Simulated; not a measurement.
Starting geometry of a relaxation of a model of amorphous In₂₄O₃₉Sb₂, as a machine-learned potential (CHGNet) left it. It is a model cell: composition and starting density were chosen by hand, and all elements were melted together.

```yaml
crystal:
  lattice:
    - [9.78433, 0.00000, 0.00000]
    - [0.00000, 9.78433, 0.00000]
    - [0.00000, 0.00000, 9.78433]
  atoms:
    - { symbol: In, position: [0.17020, 0.36889, 0.26791] }
    - { symbol: In, position: [0.71835, 0.82241, 0.34301] }
    - { symbol: In, position: [0.54929, 0.51037, 0.55647] }
    - { symbol: In, position: [0.82418, 0.44333, 0.32838] }
    - { symbol: In, position: [0.88378, 0.63325, 0.06582] }
    - { symbol: In, position: [0.49018, 0.34224, 0.15375] }
    - { symbol: In, position: [0.23661, 0.43616, 0.83692] }
    - { symbol: In, position: [0.57841, 0.60081, 0.92233] }
    - { symbol: In, position: [0.34423, 0.99215, 0.32063] }
    - { symbol: In, position: [0.11504, 0.92811, 0.69070] }
    - { symbol: In, position: [0.82706, 0.27662, 0.99524] }
    - { symbol: In, position: [0.05048, 0.76070, 0.31939] }
    - { symbol: In, position: [0.52217, 0.21963, 0.82571] }
    - { symbol: In, position: [0.92484, 0.34740, 0.62108] }
    - { symbol: In, position: [0.61588, 0.16388, 0.43811] }
    - { symbol: In, position: [0.21599, 0.14335, 0.01568] }
    - { symbol: In, position: [0.18751, 0.62290, 0.56941] }
    - { symbol: In, position: [0.50286, 0.86025, 0.65846] }
    - { symbol: In, position: [0.79440, 0.04095, 0.70324] }
    - { symbol: In, position: [0.82584, 0.69904, 0.67668] }
    - { symbol: In, position: [0.92017, 0.94816, 0.03825] }
    - { symbol: In, position: [0.00437, 0.10380, 0.38881] }
    - { symbol: In, position: [0.29144, 0.78877, 0.93717] }
    - { symbol: In, position: [0.32213, 0.24662, 0.56250] }
    - { symbol: O, position: [0.72029, 0.86227, 0.56210] }
    - { symbol: O, position: [0.19354, 0.96798, 0.89468] }
    - { symbol: O, position: [0.58399, 0.99667, 0.27453] }
    - { symbol: O, position: [0.66647, 0.30228, 0.28058] }
    - { symbol: O, position: [0.85313, 0.65458, 0.29015] }
    - { symbol: O, position: [0.58857, 0.65844, 0.70496] }
    - { symbol: O, position: [0.05002, 0.77077, 0.08451] }
    - { symbol: O, position: [0.35575, 0.58984, 0.91430] }
    - { symbol: O, position: [0.78488, 0.50070, 0.54477] }
    - { symbol: O, position: [0.29107, 0.79247, 0.69317] }
    - { symbol: O, position: [0.84193, 0.24118, 0.78346] }
    - { symbol: O, position: [0.61360, 0.36246, 0.95861] }
    - { symbol: O, position: [0.30616, 0.23626, 0.79482] }
    - { symbol: O, position: [0.40124, 0.84478, 0.14717] }
    - { symbol: O, position: [0.25178, 0.81306, 0.38358] }
    - { symbol: O, position: [0.58728, 0.03866, 0.74408] }
    - { symbol: O, position: [0.72906, 0.07213, 0.00620] }
    - { symbol: O, position: [0.06752, 0.48654, 0.71055] }
    - { symbol: O, position: [0.91595, 0.93748, 0.29088] }
    - { symbol: O, position: [0.43208, 0.05421, 0.50771] }
    - { symbol: O, position: [0.13719, 0.10205, 0.56380] }
    - { symbol: O, position: [0.26652, 0.35248, 0.06611] }
    - { symbol: O, position: [0.99791, 0.32259, 0.40232] }
    - { symbol: O, position: [0.53992, 0.68641, 0.40183] }
    - { symbol: O, position: [0.18376, 0.11942, 0.24871] }
    - { symbol: O, position: [0.36874, 0.32424, 0.34959] }
    - { symbol: O, position: [0.13609, 0.56190, 0.36148] }
    - { symbol: O, position: [0.51486, 0.83286, 0.91079] }
    - { symbol: O, position: [0.82104, 0.14905, 0.51528] }
    - { symbol: O, position: [0.99895, 0.14607, 0.03234] }
    - { symbol: O, position: [0.91509, 0.42662, 0.12539] }
    - { symbol: O, position: [0.54845, 0.29703, 0.60653] }
    - { symbol: O, position: [0.01617, 0.76307, 0.56489] }
    - { symbol: O, position: [0.79503, 0.60792, 0.87716] }
    - { symbol: O, position: [0.45053, 0.12008, 0.03941] }
    - { symbol: O, position: [0.91700, 0.89561, 0.80416] }
    - { symbol: O, position: [0.54523, 0.56291, 0.14104] }
    - { symbol: O, position: [0.72801, 0.81910, 0.10568] }
    - { symbol: O, position: [0.33533, 0.47349, 0.61786] }
    - { symbol: Sb, position: [0.57583, 0.95430, 0.06495] }
    - { symbol: Sb, position: [0.39612, 0.65654, 0.25801] }
```

Method: PBE, scalar-relativistic without spin-orbit coupling (plane waves to 420 eV, PAW). Sampling: the zone centre alone; Fermi-Dirac width 0.02 eV; no spin polarisation. The cell may change its shape at fixed volume.

Bonds are counted up to In-In 3.12 Å, In-O 2.74 Å, In-Sb 3.09 Å, O-O 1.58 Å, O-Sb 2.46 Å, Sb-Sb 3.25 Å. Two cations that share two anions don't count as bonded, nor two that share one unless they lie closer than In-In 3.04 Å, In-Sb 3.01 Å, Sb-Sb 2.97 Å.

**Question.** What does the relaxation do?

**Answer.** The energy falls by 12 meV/atom in 15 steps, and the largest force component goes from 0.36 to 0.017 eV/Å. The calculation finished and met its thresholds. Stress components of up to 1.9 GPa stay. Mean coordination at one set of cut-offs (metal atoms count anions alone where O, N, F or Cl are present): In 5.42 to 5.46, O 3.59 to 3.62, Sb 5.00 to 5.00.

**Question.** How do the atoms move (Å, apart from the cell's own change and a common shift)?

**Answer.** 
```
atom     dx     dy     dz
----  -----  -----  -----
O54   -0.02   0.04   0.37
O49    0.18  -0.28   0.00
O51   -0.29   0.00   0.13
In1    0.04   0.27   0.00
O32   -0.14   0.08   0.20
O26   -0.16   0.02   0.16
O39    0.05  -0.20   0.09
O41    0.08  -0.04  -0.18
In9    0.05  -0.18   0.06
O40   -0.02   0.09  -0.17
O55    0.02   0.10  -0.16
In23  -0.15   0.04   0.10
O50   -0.02   0.18  -0.01
O35    0.17  -0.02   0.05
O31    0.12  -0.10  -0.07
O42   -0.02   0.06   0.16
In21   0.17   0.01  -0.03
O44   -0.06   0.13  -0.06
O43    0.11  -0.11  -0.01
In22   0.03   0.01  -0.13
O28    0.10  -0.03  -0.08
In18   0.05  -0.07   0.10
In11   0.01  -0.07   0.11
In4    0.12   0.03  -0.04
O58   -0.08   0.07  -0.07
O30   -0.09  -0.07  -0.04
O59    0.02  -0.11  -0.03
In19   0.05   0.06   0.08
In16   0.03   0.01   0.11
O56   -0.06   0.05  -0.07
O34   -0.04   0.05   0.09
In14   0.04   0.10   0.02
In5   -0.01   0.03  -0.10
O62    0.04   0.07  -0.07
O60    0.01   0.11  -0.01
O45   -0.09   0.05   0.01
O38    0.02  -0.10   0.02
In8   -0.10  -0.01  -0.04
O47    0.03  -0.06  -0.07
O61    0.10  -0.01  -0.01
O29   -0.07   0.00  -0.07
In17  -0.02   0.06   0.07
In20  -0.05   0.01  -0.08
O36   -0.06  -0.02  -0.07
O53    0.00  -0.08  -0.04
In3   -0.04  -0.04  -0.07
O63   -0.08   0.03  -0.03
O37   -0.05   0.06   0.03
O48   -0.07  -0.04   0.02
Sb64   0.05  -0.01  -0.06
O27    0.03  -0.08  -0.01
In10   0.04   0.07   0.01
In15   0.07  -0.04   0.01
In6    0.07   0.03   0.01
O52    0.01   0.02  -0.07
In7    0.01   0.03   0.06
O25   -0.03  -0.06  -0.01
In2    0.01   0.00  -0.06
In13  -0.04  -0.03  -0.04
In24  -0.05  -0.01  -0.03
Sb65  -0.01  -0.04  -0.03
In12  -0.01  -0.04   0.01
O57    0.01   0.01   0.04
O33    0.01  -0.02  -0.01
O46   -0.01  -0.01   0.01
```
